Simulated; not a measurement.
Consider Zn in the hcp (Mg type) structure (space group P6_3/mmc, No. 194; a = 2.636 Å, c = 4.657 Å).

The values are results of PBEsol (PAW; 420 eV plane waves; no SOC), not measurements.

For the base:

```
Property              Result
-------------------  -------
c/a ratio              1.767
Lattice parameter a  2.636 Å
```

The change: a hydrostatic pressure of 15 GPa.

Task: How does this affect the c/a ratio and lattice parameter a?

Result: The c/a ratio shrinks by 0.0494 to 1.717; the lattice parameter a drops by 0.0804 Å, from 2.636 Å to 2.555 Å.

Load acts through the strain it causes; cell and atoms are relaxed under it. No phonon test of stability was made. Competing high-pressure phases were not computed.
